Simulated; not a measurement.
Surface energy of the (110) surface of rock-salt VN (a high-symmetry phase, unstable at 0 K and held by its symmetry) in its 1x1 cell (cut with top plane N + V, bottom plane N + V), outermost plane spacing 1.46 Å in the ideal cut, worked from total energies, which count from the potentials' own zero.

Level of theory: PBE (plane waves to 420 eV, PAW).

Slab: 16 atoms, N8V8, 10.2 Å thick at the start (thin: gaps and levels are the slab's own); k 13x9x1, smearing 0.1 eV, dipole-corrected; all atoms relaxed; symmetry of the start imposed; no spin, no spin-orbit, no U.

```json
[
 {"quantity": "slab, N8V8", "value": "-26384.1456 eV"},
 {"quantity": "bulk cell, NV, on the slab's in-plane mesh", "value": "-3298.3539 eV"},
 {"quantity": "area of one face", "value": "11.985 Å²"}
]
```

Q: What surface energy follows, as the mean over the slab's two faces?

A: the slab holds N = 8 bulk cells, so E(slab) − N·E(bulk) = 2.685 eV. Divided by 2A = 23.97 Å² this is 112.0 meV/Å², and with 1 eV/Å² = 16.02 J/m², γ = 1.80 J/m².
